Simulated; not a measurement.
Structure of liquid or glassy (it is in mid-quench) W$_{30}$N$_{20}$ (periodic cell): The frame is taken from the quench, at a set temperature of 2392 K (mean kinetic temperature of the ramp that ends there 2640 K), run with the CHGNet potential and a short-range wall. N atoms were pushed apart under 1.9 Å during the dynamics, to hinder bonds among them. The volume is set by the preparation, not predicted. It is a model cell: composition and starting density were chosen by hand, and all elements were melted together. Formal charges leave 120 electrons over. Levels lie close to the Fermi energy in this frame, and no moments were tried. The stretch lasted under a few ps.

```xyz
50
Lattice="8.5650 0.0000 0.0000 0.0000 8.5650 0.0000 0.0000 0.0000 8.5650" Properties=species:S:1:pos:R:3 pbc="T T T"
W      2.3991     0.9836     4.8096
W      7.4094     5.3355     3.5046
W      2.3956     0.0134     0.9882
W      0.3180     5.4228     6.3791
W      5.5863     8.4506     1.3944
W      1.5696     4.4135     2.8388
W      3.3371     7.1046     3.2115
W      5.0419     1.9350     5.0686
W      8.0591     4.6386     0.6133
W      4.8419     4.3892     3.8763
W      5.9798     3.2229     1.8428
W      7.5764     0.7838     5.9287
W      7.0406     1.0922     3.2810
W      6.2106     2.8680     7.7874
W      1.9825     6.0054     0.5582
W      3.8605     6.8565     5.7366
W      0.7175     1.9524     2.2350
W      0.0314     3.2410     5.0874
W      6.2115     7.3521     4.6398
W      6.1610     4.8322     6.1022
W      8.1160     0.6964     0.3178
W      3.8481     1.5243     2.7538
W      4.9848     0.4243     7.5762
W      0.3674     7.8309     4.0075
W      7.1299     6.6936     7.9774
W      1.3868     2.1644     7.2515
W      1.1521     7.8265     7.0813
W      3.1737     4.3182     6.2692
W      5.0927     5.6037     1.2359
W      3.4756     3.3873     0.2863
N      0.5635     8.1790     2.1428
N      7.7419     3.0658     3.3485
N      4.7399     3.2239     6.6553
N      4.8820     1.9343     0.7838
N      5.0749     0.2523     3.7049
N      3.9146     0.5332     5.7351
N      3.0712     5.2618     4.1410
N      8.0368     7.1578     5.8175
N      6.0865     6.7985     2.7937
N      1.3890     3.7257     0.9838
N      3.9811     7.1867     1.3961
N      2.1532     6.1468     6.4416
N      0.3058     6.7678     0.2408
N      2.8997     1.2321     8.1064
N      0.9208     5.7625     4.0220
N      2.0396     2.9634     5.3976
N      5.7320     7.0063     6.5609
N      3.7634     5.3956     8.2710
N      2.1674     2.4250     3.2766
N      7.7479     2.5004     0.9224
```

All values below come from PBE, scalar-relativistic without spin-orbit coupling (plane waves to 420 eV, PAW). Sampling: one k-point at (1/4, 1/4, 1/4); Fermi-Dirac width 0.1 eV; no spin polarisation. One k-point is coarse where levels lie close to the Fermi energy, as here: forces can move by some tenths of an eV/Å on a denser mesh.

Task: What static pressure (without the ions' kinetic part) does the frame have on this sampling and cutoff?

Result: 87.9 kbar

Task: List the forces that the calculation returns.

Result: 
| atom | Fx | Fy | Fz |
|---|---|---|---|
| W1 | -4.56 | 0.24 | 1.09 |
| W2 | 0.53 | -1.62 | -2.07 |
| W3 | -0.93 | -0.68 | 0.09 |
| W4 | -0.04 | -2.12 | -0.44 |
| W5 | 0.07 | -0.65 | 0.16 |
| W6 | 2.64 | 1.89 | 1.36 |
| W7 | -0.56 | -0.86 | 0.92 |
| W8 | 2.91 | 0.82 | -0.13 |
| W9 | 1.44 | -1.33 | 0.11 |
| W10 | -0.82 | 0.87 | -0.80 |
| W11 | 1.15 | -0.61 | 1.67 |
| W12 | 1.04 | 1.30 | 2.57 |
| W13 | -0.66 | 0.57 | 1.52 |
| W14 | 3.24 | -2.40 | 0.78 |
| W15 | 2.27 | -1.49 | 0.69 |
| W16 | -1.45 | 0.51 | 1.22 |
| W17 | -0.81 | -1.70 | -2.24 |
| W18 | -0.31 | -1.77 | 1.07 |
| W19 | 0.60 | 1.57 | -0.13 |
| W20 | -1.57 | 0.68 | -0.74 |
| W21 | -1.15 | -2.78 | -0.84 |
| W22 | 0.35 | 2.01 | -2.17 |
| W23 | 0.41 | -0.18 | -0.71 |
| W24 | 2.72 | -1.40 | 0.08 |
| W25 | -2.55 | 3.11 | 0.17 |
| W26 | -0.92 | -0.20 | 1.48 |
| W27 | 0.93 | 1.76 | -0.81 |
| W28 | 0.27 | 0.61 | -0.75 |
| W29 | 2.36 | -0.83 | -1.00 |
| W30 | -1.38 | -0.56 | 1.41 |
| N31 | 0.05 | 2.92 | -1.46 |
| N32 | -0.98 | 0.30 | -0.88 |
| N33 | -1.21 | 1.46 | 1.07 |
| N34 | 0.16 | -0.77 | -1.21 |
| N35 | 0.92 | 0.16 | -1.39 |
| N36 | 0.58 | -1.70 | 3.57 |
| N37 | 1.65 | -0.11 | 0.52 |
| N38 | 0.53 | 2.87 | 0.53 |
| N39 | 0.34 | -2.20 | -2.70 |
| N40 | 1.16 | -0.73 | -1.30 |
| N41 | -1.80 | 1.44 | -1.05 |
| N42 | -0.51 | -0.09 | 0.91 |
| N43 | -1.04 | -0.98 | -0.20 |
| N44 | 1.09 | 0.97 | -1.58 |
| N45 | -3.94 | 1.85 | 0.57 |
| N46 | -1.55 | -0.97 | 1.91 |
| N47 | -2.71 | -0.63 | 0.45 |
| N48 | 0.15 | -1.92 | -0.59 |
| N49 | 3.02 | 1.03 | 0.83 |
| N50 | -1.15 | 2.36 | -1.58 |
(forces in eV/Å)
